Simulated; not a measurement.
Take ZrS₂ in the CdI2 type structure (space group P-3m1, No. 164; a = 3.578 Å, c = 5.540 Å; layered, stacked along the Cartesian z axis) as the base. Axes: x lies along a and z along c of the hexagonal cell.

All numbers come from Kohn–Sham DFT with the PBEsol-D3(BJ) functional, run with PAW and 420 eV plane waves, without spin-orbit coupling.

One thing is altered: the cell is stretched by 3.00 % along z with no lateral relaxation, atoms relaxed at fixed cell.

Problem. Predict the stress tensor and what it implies for the stiffness.

Solution. Stress of the strained cell less that of the base (GPa, compression positive):
```
  -0.24    0.00    0.00
   0.00   -0.24    0.00
   0.00    0.00   -1.66
```

Then −Δσ_ii/ε with ε = 0.0300 gives secant stiffness values (nonlinear terms included at this strain): C33 ≈ 55 GPa.

Whether these cells are dynamically stable was not tested.
